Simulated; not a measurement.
System: BeI₂ (Ibam, No. 72). Method: G0W0@PBEsol+SOC (unnamed code hard PAW, contour deformation, complete-basis limit, spin–orbit shift from PBEsol).

Run with largest k mesh 4×4×4 (not extrapolated in the mesh).

Cell (measured lattice):

```xyz
6
Lattice="-3.0125 5.6580 3.0175 3.0125 -5.6580 3.0175 3.0125 5.6580 -3.0175" Properties=species:S:1:pos:R:3 pbc="T T T"
I      1.3334     1.3365     0.0000
I      1.6791     4.3215     3.0175
I      1.3334    -1.3365     3.0175
I      1.6791     6.9945     0.0000
Be     0.0000     0.0000     1.5088
Be     0.0000     0.0000     4.5263
```

Problem. What does this level give for the band gap?

Solution. 
band gap: 5.48 eV

Note: spin–orbit coupling enters as the shift of the gap found with a semilocal functional; cell and atoms aren't relaxed at this level.

Computed values are for the static lattice.

Computing time: about 3 core-hours (a rough figure).
